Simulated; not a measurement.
Starting structure for Ag on the 1x1 (101) surface of anatase TiO2 (cut with top plane O), one in a 2x1 cell, started at the site 'bridge O-O (span 2.8 Å)'.

Host crystal: anatase TiO2, with a band gap (PBE, scalar-relativistic without spin-orbit coupling).

```yaml
crystal:
  lattice:
    - [7.59752, 0.00000, 0.00000]
    - [1.89938, 5.20899, 0.00000]
    - [0.00000, 0.00000, 28.50000]
  atoms:
    - { symbol: O, position: [0.14089, 0.43645, 0.33526] }
    - { symbol: O, position: [0.64089, 0.43645, 0.33526] }
    - { symbol: Ti, position: [0.06428, 0.74287, 0.36727] }
    - { symbol: Ti, position: [0.56428, 0.74287, 0.36727] }
    - { symbol: O, position: [0.28898, 0.84409, 0.35911] }
    - { symbol: O, position: [0.78898, 0.84409, 0.35911] }
    - { symbol: O, position: [0.46828, 0.12690, 0.38395] }
    - { symbol: O, position: [0.96828, 0.12690, 0.38395] }
    - { symbol: Ti, position: [0.19890, 0.20438, 0.38398] }
    - { symbol: Ti, position: [0.69890, 0.20438, 0.38398] }
    - { symbol: O, position: [0.11103, 0.55589, 0.41952] }
    - { symbol: O, position: [0.61103, 0.55589, 0.41952] }
    - { symbol: O, position: [0.21927, 0.12291, 0.45736] }
    - { symbol: O, position: [0.71927, 0.12291, 0.45736] }
    - { symbol: Ti, position: [0.13521, 0.45918, 0.48977] }
    - { symbol: Ti, position: [0.63521, 0.45918, 0.48977] }
    - { symbol: O, position: [0.36508, 0.53967, 0.49123] }
    - { symbol: O, position: [0.86508, 0.53967, 0.49123] }
    - { symbol: O, position: [0.04246, 0.83018, 0.50877] }
    - { symbol: O, position: [0.54246, 0.83018, 0.50877] }
    - { symbol: Ti, position: [0.27233, 0.91067, 0.51023] }
    - { symbol: Ti, position: [0.77233, 0.91067, 0.51023] }
    - { symbol: O, position: [0.18826, 0.24694, 0.54264] }
    - { symbol: O, position: [0.68826, 0.24694, 0.54264] }
    - { symbol: O, position: [0.29651, 0.81396, 0.58048] }
    - { symbol: O, position: [0.79651, 0.81396, 0.58048] }
    - { symbol: Ti, position: [0.20863, 0.16547, 0.61602] }
    - { symbol: Ti, position: [0.70863, 0.16547, 0.61602] }
    - { symbol: O, position: [0.43926, 0.24295, 0.61605] }
    - { symbol: O, position: [0.93926, 0.24295, 0.61605] }
    - { symbol: O, position: [0.11856, 0.52576, 0.64089] }
    - { symbol: O, position: [0.61856, 0.52576, 0.64089] }
    - { symbol: Ti, position: [0.34325, 0.62698, 0.63273] }
    - { symbol: Ti, position: [0.84325, 0.62698, 0.63273] }
    - { symbol: O, position: [0.26665, 0.93341, 0.66474] }
    - { symbol: O, position: [0.76665, 0.93341, 0.66474] }
    - { symbol: Ag, position: [0.19260, 0.72958, 0.73562] }
```

The numbers are results of PBE (plane waves to 420 eV, PAW), not measurements.

Set-up: 37 atoms, 9.4 Å thick at the start under the adsorbate (thin: gaps and levels are the slab's own); mesh 3x4x1; 0.01 eV smearing; dipole correction on; 14 atoms held, the rest relaxed; no symmetry held; spin-polarised, no spin-orbit, no U, no dispersion correction. Held atoms (counted from 1): 1, 2, 3, 4, 5, 6, 7, 8, 9, 10, 11, 12, 13, 14.

Problem. Which atoms move most when this structure relaxes, how far, and what energy is gained?

Solution. the energy falls by 0.35 eV. The run ends with a moment of 0.3 μB a cell, a value that depends on the mesh. At the end Ag is bonded to 2 O, both at 2.26 Å. In PBE it is, or lies within 0.03 eV of, the lowest of the starts that converged. Moves over a fifth of the largest (Å, atoms counted from 1):

| atom | Δx | Δy | Δz |
|---|---|---|---|
| Ag37 | -0.95 | 1.25 | -0.71 |

Path of the relaxation:

| step | E − E_final (eV) | largest force component (eV/Å) |
|---|---|---|
| 1 | 0.351 | 0.812 |
| 3 | 0.270 | 0.203 |
| 5 | 0.213 | 0.108 |
| 7 | 0.152 | 0.162 |
| 8 | 0.110 | 0.251 |
| 10 | 0.017 | 0.200 |
| 12 | 0.004 | 0.144 |
| 14 | 0.000 | 0.016 |
